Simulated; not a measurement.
**How the TO phonon frequency at L of zinc-blende InN (metastable phase) moves with the method**

No measured value is used here.

```json
[
 {"level (code)": "LDA", "value (cm⁻¹)": "494", "cell (Å³/atom)": "15.07"},
 {"level (code)": "PBE", "value (cm⁻¹)": "?", "cell (Å³/atom)": "16.09"},
 {"level (code)": "PBEsol", "value (cm⁻¹)": "478", "cell (Å³/atom)": "15.50"}
]
```

Some entries are withheld; supply them.


- PBE, value (cm⁻¹): 457

LDA, PBE, PBEsol: the solid has no gap at this level, which affects its response. Each level is taken at its own relaxed cell. The program's density-functional and Hartree–Fock values are scalar-relativistic unless marked +SOC, with PAW data made under PBE.
